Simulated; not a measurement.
Start of a relaxation of monoclinic HfO2 with two Al and one O vacancy, 48 sites, prepared with a machine-learned potential:

```
CELL_PARAMETERS angstrom
     10.32305     0.00000     0.00000
      0.00000    10.42402     0.00000
     -0.89830     0.00000     5.27654
ATOMIC_POSITIONS crystal
  Al 0.15043 0.20333 0.74585
  Hf 0.13773 0.72534 0.70292
  Hf 0.64043 0.22584 0.71996
  Hf 0.63188 0.73420 0.68909
  Hf 0.36580 0.27156 0.28883
  Hf 0.35564 0.77168 0.28942
  Al 0.88445 0.26633 0.27007
  Hf 0.86042 0.77334 0.28790
  Hf 0.35373 0.47373 0.76894
  Hf 0.36544 0.97822 0.81214
  Hf 0.84785 0.48592 0.78288
  Hf 0.87419 0.98080 0.81100
  Hf 0.13255 0.03948 0.25328
  Hf 0.12484 0.51537 0.18236
  Hf 0.64309 0.02486 0.22323
  Hf 0.62869 0.52342 0.17715
  O  0.03673 0.10280 0.89099
  O  0.02708 0.57452 0.81725
  O  0.53744 0.09180 0.86913
  O  0.52527 0.59427 0.84617
  O  0.46238 0.41045 0.13041
  O  0.47072 0.91287 0.15639
  O  0.96024 0.39353 0.10545
  O  0.96809 0.92211 0.17627
  O  0.46944 0.34128 0.63521
  O  0.46497 0.84274 0.64463
  O  0.96516 0.83427 0.65659
  O  0.03361 0.18544 0.42314
  O  0.02819 0.65894 0.33277
  O  0.53771 0.16600 0.36075
  O  0.52465 0.66240 0.34241
  O  0.21663 0.35037 0.91662
  O  0.22957 0.86156 0.96882
  O  0.70423 0.38967 0.93675
  O  0.73085 0.87866 0.97034
  O  0.27793 0.11610 0.06717
  O  0.26423 0.61789 0.01993
  O  0.78298 0.14783 0.06614
  O  0.77169 0.63360 0.00397
  O  0.27070 0.12882 0.56937
  O  0.27381 0.63037 0.52730
  O  0.76527 0.10203 0.56415
  O  0.76245 0.61606 0.50143
  O  0.23464 0.39252 0.42773
  O  0.22221 0.88418 0.47291
  O  0.79546 0.36001 0.48142
  O  0.72208 0.86779 0.46188
```

Computed with PBE (plane waves to 420 eV, PAW). Scalar-relativistic, without spin–orbit coupling. Its k-point mesh 2×2×4, Fermi–Dirac width 0.01 eV.

Held fixed: nothing of the cell; free forces relaxed under 0.03 eV/Å.

Problem. What does it relax into, and how much energy is released?

Solution. The energy falls by 0.428 eV, and the end has space group P1.

```
CELL_PARAMETERS angstrom
     10.32994    -0.12185    -0.01975
     -0.12304    10.36016    -0.24101
     -0.90899    -0.11140     5.27735
ATOMIC_POSITIONS crystal
  Al 0.14753 0.20188 0.74351
  Hf 0.13525 0.72525 0.70271
  Hf 0.64107 0.22524 0.72497
  Hf 0.63104 0.73505 0.68992
  Hf 0.37214 0.27412 0.28489
  Hf 0.35521 0.77430 0.28741
  Al 0.89145 0.26475 0.27448
  Hf 0.86384 0.77392 0.28763
  Hf 0.34980 0.47497 0.75982
  Hf 0.36154 0.97947 0.81083
  Hf 0.84922 0.48469 0.78726
  Hf 0.86903 0.98287 0.80779
  Hf 0.13741 0.03433 0.24880
  Hf 0.13149 0.51245 0.18173
  Hf 0.64508 0.02335 0.22362
  Hf 0.62455 0.53073 0.16746
  O  0.03763 0.10197 0.89442
  O  0.02854 0.57267 0.81842
  O  0.53471 0.09446 0.87406
  O  0.52071 0.59939 0.84319
  O  0.46155 0.41130 0.11935
  O  0.46937 0.91279 0.15397
  O  0.96247 0.39201 0.10756
  O  0.96718 0.92199 0.17375
  O  0.47393 0.34540 0.63426
  O  0.46553 0.84486 0.64426
  O  0.96578 0.83380 0.65962
  O  0.03535 0.18264 0.42543
  O  0.02639 0.65744 0.33035
  O  0.53944 0.16652 0.36298
  O  0.51998 0.66381 0.34169
  O  0.21160 0.35431 0.91085
  O  0.22254 0.86703 0.98288
  O  0.70578 0.39017 0.94958
  O  0.72616 0.88172 0.97117
  O  0.27963 0.11889 0.06436
  O  0.26723 0.62107 0.01028
  O  0.78567 0.14590 0.06440
  O  0.76976 0.63875 0.00069
  O  0.26979 0.12650 0.57140
  O  0.26848 0.62630 0.51360
  O  0.76427 0.10178 0.56379
  O  0.75801 0.60902 0.50115
  O  0.23582 0.38727 0.42281
  O  0.22117 0.88179 0.48408
  O  0.80907 0.34838 0.50609
  O  0.72437 0.86698 0.46521
```
